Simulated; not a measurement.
AlN under load (space group P6_3mc), r2SCAN with spin-orbit coupling, rigid bands run with an electronic-structure code. Condition of this run: hydrostatic pressure of 27 GPa (compression positive) (the target of the relaxation). The wurtzite structure is kept, though at this pressure rock salt is the stable phase of AlN. Band gap 5.75 eV, N_c = 2.14e19 cm⁻³ and N_v = 5.36e19 cm⁻³ at 300 K, conductivity masses along x (a = (3.01, 0.00, 0.00) Å; b = (-1.51, 2.61, 0.00) Å; c = (0.00, 0.00, 4.77) Å) of 0.578 mₑ (electrons) and 3.49 mₑ (holes). Take k_BT = 0.02585 eV.

Question: A film of it is 3 nm thick, with its normal along the direction named. Estimate the confinement energies in an infinite well.

Answer: ħ²π²/(2m t²) = 0.376 eV·nm²/(m/mₑ × t²) gives 72.3 meV for electrons and 12.0 meV for holes, so the gap would widen to about 5.83 eV. Finite barriers and nonparabolic bands lower this, and with several valleys or bands the heaviest mass along the normal sets the lowest level, not this average.

Question: Find the intrinsic carrier density and the intrinsic Fermi level.

Answer: n_i = √(N_c N_v) exp(−E_g/2k_BT) = 3.39e19 × exp(−111.21) = 1.7e-29 cm⁻³. The level lies (k_BT/2) ln(N_v/N_c) = 12 meV from mid-gap (positive towards the conduction band). Each 0.1 eV added to the gap lowers n_i by a factor of 6.9.

Question: What thermal injection velocity √(2k_BT/πm) limits a ballistic channel along the direction named?

Answer: 7.08e6 cm/s for electrons and 2.88e6 cm/s for holes, a ratio of √(m_h/m_e) = 2.46, for dilute carriers.

Rigid bands with the computed gap; masses take one relaxation time for all states. Geometry: cell and atoms relaxed with PBEsol.
